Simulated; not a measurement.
Data:

```
CELL_PARAMETERS angstrom
      3.94834     0.00000     0.00000
      0.00000     3.94834     0.00000
      0.00000     0.00000     3.94834
ATOMIC_POSITIONS crystal
  Na 0.00000 0.00000 0.00000
  Nb 0.50000 0.50000 0.50000
  O  0.00000 0.50000 0.50000
  O  0.50000 0.50000 0.00000
  O  0.50000 0.00000 0.50000
```

No spin polarisation.

All numbers come from r2SCAN, spin-orbit coupling left out. Γ-centred 8×8×8 mesh, Fermi–Dirac width 0.05 eV.

**Question.** Predict the space group, band gap, smallest direct gap and gap character.

**Answer.** 
```json
{
  "space_group": "Pm-3m (No. 221)",
  "band_gap": "2.09 eV",
  "smallest_direct_gap": "2.88 eV",
  "gap_character": "indirect, R → Γ"
}
```

No phonon test of stability was made. The cell was made from KNbO3 by this change: K → Na; the result is a model cell. Many cubic perovskites are stable only at high temperature; tilts and polar distortions were not tested.
